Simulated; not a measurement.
A 32-atom cell of Cd(S,Se) started in the wurtzite structure, site fractions S 0.375, Se 0.625, short-range order +0.02 in the first shell of the mixed sites (0 is random, a negative value favours unlike neighbours), space group Cm at the end. The mixed sublattice has 16 sites.

The mixing enthalpy is taken against the end members in the wurtzite type, relaxed in the same cell and mesh.

These are PBE (plane waves to 420 eV, PAW) values and carry that method's errors. Spin–orbit coupling is left out; PBE gaps are too small against experiment. Its k-point mesh 4×4×2, Fermi–Dirac width 0.01 eV.

```json
[
 {"cell": "CdS", "energy at zero smearing (eV)": "-146525.296", "PBE gap (eV)": "1.117"},
 {"cell": "CdSe", "energy at zero smearing (eV)": "-219596.707", "PBE gap (eV)": "0.543"},
 {"cell": "Cd8S3Se5", "energy at zero smearing (eV)": "-192194.745", "PBE gap (eV)": "0.662"}
]
```

Question: Work out the mixing enthalpy per mixed site and the interaction parameter Ω of a regular solution, and the gap bowing b.

Answer: With x = 10/16 of the second end member, ΔH = [-192194.745 − 6/16 × (-146525.296) − 10/16 × (-219596.707)] / 16 = 11 meV against the separate end members. Ω = ΔH / x(1 − x) = 49 meV, which puts the top of the miscibility gap of this model at Ω / 2k = 280 K. b = [0.375 × 1.117 + 0.625 × 0.543 − 0.662] / x(1 − x) = 0.4 eV, from this one cell.
